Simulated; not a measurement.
```yaml
crystal:
  lattice:
    - [3.94120, 0.00000, 0.00000]
    - [0.00000, 5.57372, 0.00000]
    - [0.00000, 0.00000, 39.20565]
  atoms:
    - { symbol: Sr, position: [0.00000, 0.00000, 0.00000] }
    - { symbol: O, position: [0.00000, 0.50000, 0.00000] }
    - { symbol: Ba, position: [0.50000, 0.50000, 0.04803] }
    - { symbol: O, position: [0.50000, 0.00000, 0.04577] }
    - { symbol: Ba, position: [0.00000, 0.00000, 0.09782] }
    - { symbol: O, position: [0.00000, 0.50000, 0.09920] }
    - { symbol: Ba, position: [0.50000, 0.50000, 0.14828] }
    - { symbol: O, position: [0.50000, 0.00000, 0.14733] }
    - { symbol: Ba, position: [0.00000, 0.00000, 0.19841] }
    - { symbol: O, position: [0.00000, 0.50000, 0.19902] }
    - { symbol: Ba, position: [0.50000, 0.50000, 0.24875] }
    - { symbol: O, position: [0.50000, 0.00000, 0.24836] }
    - { symbol: Ba, position: [0.00000, 0.00000, 0.29894] }
    - { symbol: O, position: [0.00000, 0.50000, 0.29919] }
    - { symbol: Ba, position: [0.50000, 0.50000, 0.34925] }
    - { symbol: O, position: [0.50000, 0.00000, 0.34910] }
    - { symbol: Ba, position: [0.00000, 0.00000, 0.39947] }
    - { symbol: O, position: [0.00000, 0.50000, 0.39956] }
    - { symbol: Ba, position: [0.50000, 0.50000, 0.44975] }
    - { symbol: O, position: [0.50000, 0.00000, 0.44971] }
    - { symbol: Ba, position: [0.00000, 0.00000, 0.50000] }
    - { symbol: O, position: [0.00000, 0.50000, 0.50000] }
    - { symbol: Ba, position: [0.50000, 0.50000, 0.55025] }
    - { symbol: O, position: [0.50000, 0.00000, 0.55029] }
    - { symbol: Ba, position: [0.00000, 0.00000, 0.60053] }
    - { symbol: O, position: [0.00000, 0.50000, 0.60044] }
    - { symbol: Ba, position: [0.50000, 0.50000, 0.65075] }
    - { symbol: O, position: [0.50000, 0.00000, 0.65090] }
    - { symbol: Ba, position: [0.00000, 0.00000, 0.70106] }
    - { symbol: O, position: [0.00000, 0.50000, 0.70081] }
    - { symbol: Ba, position: [0.50000, 0.50000, 0.75125] }
    - { symbol: O, position: [0.50000, 0.00000, 0.75164] }
    - { symbol: Ba, position: [0.00000, 0.00000, 0.80159] }
    - { symbol: O, position: [0.00000, 0.50000, 0.80098] }
    - { symbol: Ba, position: [0.50000, 0.50000, 0.85172] }
    - { symbol: O, position: [0.50000, 0.00000, 0.85267] }
    - { symbol: Ba, position: [0.00000, 0.00000, 0.90218] }
    - { symbol: O, position: [0.00000, 0.50000, 0.90080] }
    - { symbol: Ba, position: [0.50000, 0.50000, 0.95197] }
    - { symbol: O, position: [0.50000, 0.00000, 0.95423] }
```

Level of theory: PBE (plane waves to 420 eV, PAW). No spin–orbit coupling; PBE gaps are too small against experiment. Its k-point mesh 6×4×1, Fermi–Dirac width 0.01 eV.

Question: This cell holds two materials in layers. Name them, and give its gap.

Answer: A (110) superlattice of 1 layers of SrO and 19 of BaO (both in the rock salt type), in-plane lattice that of BaO; the cell holds Sr1O20Ba19.
- strain of bulk SrO held on this lattice, in plane and along the normal = +7.28 %, then -3.33 %
- PBE gap of the superlattice over the mesh and listed points off it = 2.12 eV
